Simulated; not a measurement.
A geometry from early in the relaxation of a constructed model of the (111)A surface of zinc-blende InSb, In-terminated, 2x2 Si adatom at T4 (bottom of the slab: 3 H on 4 bottom sites).

Host crystal: zinc-blende InSb, a metal or without a clear band gap (PBE, scalar-relativistic without spin-orbit coupling).

```xyz
36
Lattice="9.3868 0.0000 0.0000 -4.6934 8.1292 0.0000 0.0000 0.0000 32.0000" Properties=species:S:1:pos:R:3 pbc="T T T"
Sb     0.0135    -0.0069     9.8453
Sb     4.6801    -0.0077     9.8439
Sb    -2.3459     4.0797     9.8453
Sb     2.3467     4.0646     9.7342
In     2.3474     1.4425    10.7761
In     7.0391     1.3543    10.7685
In     0.0762     5.3763    10.7761
In     4.6170     5.3754    10.7743
Sb     2.3467     1.3549    13.6639
Sb     7.0401     1.3549    13.6639
Sb     0.0000     5.4195    13.6639
Sb     4.6934     5.4195    13.6639
In     0.0000     2.7098    14.6220
In     4.6934     2.7098    14.6220
In    -2.3467     6.7744    14.6220
In     2.3467     6.7744    14.6220
Sb    -0.0027     2.7082    17.5006
Sb     4.6966     2.7150    17.5030
Sb    -2.3515     6.7716    17.5108
Sb     2.3528     6.7745    17.5030
In     0.0053    -0.0042    18.4481
In     4.6881    -0.0031    18.3908
In    -2.3477     4.0713    18.4481
In     2.3476     4.0651    18.4467
Sb     0.0004     0.0108    21.3709
Sb     4.6910    -0.0014    21.1337
Sb    -2.3372     4.0596    21.3709
Sb     2.3373     4.0592    21.3679
In     2.3961     1.3249    22.3539
In     6.9902     1.3260    22.3522
In    -0.0012     5.4772    22.3539
In     4.6937     5.4197    22.2719
H     -0.0001    -0.0002     8.1252
H      4.6935     0.0001     8.1237
H     -2.3470     4.0646     8.1252
Si     4.6950     0.0009    23.8780
```

Slab: 36 atoms, 15.9 Å thick at the start with caps and adatoms; k 3x3x1, smearing 0.025 eV, dipole-corrected; one frame; start symmetry kept, larger cells not searched; spin-polarised, no spin-orbit, no U.

Task: Which of the free atoms feel forces over three tenths of the largest with PBE, and what are they? Held atoms (counted from 1): 9, 10, 11, 12, 13, 14, 15, 16.

Result: 

```csv
atom,Fx (eV/Å),Fy,Fz
In22,0.02,0.01,-0.63
Sb4,-0.01,0.00,-0.61
In30,-0.45,-0.26,0.31
In29,0.44,-0.25,0.31
In31,0.01,0.51,0.31
Sb26,0.00,0.00,-0.44
Si36,0.01,0.01,-0.43
Sb1,0.07,-0.04,0.30
Sb3,0.00,0.08,0.30
Sb2,-0.07,-0.04,0.29
Sb25,-0.01,0.08,0.22
Sb27,0.07,-0.05,0.22
Sb28,-0.08,-0.04,0.23
In32,0.00,0.00,-0.23
In5,0.00,0.20,0.00
In7,0.18,-0.10,0.00
In8,-0.17,-0.10,0.01
```
